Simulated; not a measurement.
A 31-atom cell of Cu vacancy + Hf on the Cu site in fcc Cu, charge 0, off equilibrium (a step of a relaxation). Calculation: PBE, PAW (plane waves to 420 eV). 6×6×6 shifted k-points, no spin polarisation. The relaxation began from host sites. No random moves were made, so the site's symmetry is held. Other starts of this defect can end lower.

```
31
Lattice="7.260 0.000 0.000 0.000 7.260 0.000 0.000 0.000 7.260" Properties=species:S:1:pos:R:3 pbc="T T T"
Hf     0.000     1.760     1.760
Cu     1.848    -0.029     1.815
Cu     1.848     1.815    -0.029
Cu     0.000    -0.026     3.650
Cu     0.000     1.808     5.457
Cu     1.812    -0.003     5.458
Cu     1.832     1.812     3.651
Cu     0.000     3.650    -0.026
Cu     0.000     5.457     1.808
Cu     1.832     3.651     1.812
Cu     1.812     5.458    -0.003
Cu     0.000     3.644     3.644
Cu     0.000     5.461     5.461
Cu     1.819     3.640     5.446
Cu     1.819     5.446     3.640
Cu     3.630    -0.007    -0.007
Cu     3.630     1.815     1.815
Cu     5.412    -0.029     1.815
Cu     5.412     1.815    -0.029
Cu     3.630    -0.007     3.644
Cu     3.630     1.815     5.442
Cu     5.449    -0.003     5.458
Cu     5.428     1.812     3.651
Cu     3.630     3.644    -0.007
Cu     3.630     5.442     1.815
Cu     5.428     3.651     1.812
Cu     5.449     5.458    -0.003
Cu     3.630     3.637     3.637
Cu     3.630     5.449     5.449
Cu     5.441     3.640     5.446
Cu     5.441     5.446     3.640
```

Problem. Which atoms (counted from 1) feel the largest forces, and how much energy is released by the end of this relaxation?

Solution. 
```csv
atom,Fx,Fy,Fz,size (eV/Å)
Hf1,0.00,-0.34,-0.34,0.48
Cu2,0.30,-0.31,-0.04,0.43
Cu3,0.30,-0.04,-0.31,0.43
Cu18,-0.30,-0.31,-0.04,0.43
Cu19,-0.30,-0.04,-0.31,0.43
```
Relaxation lowers the energy by 0.16 eV.
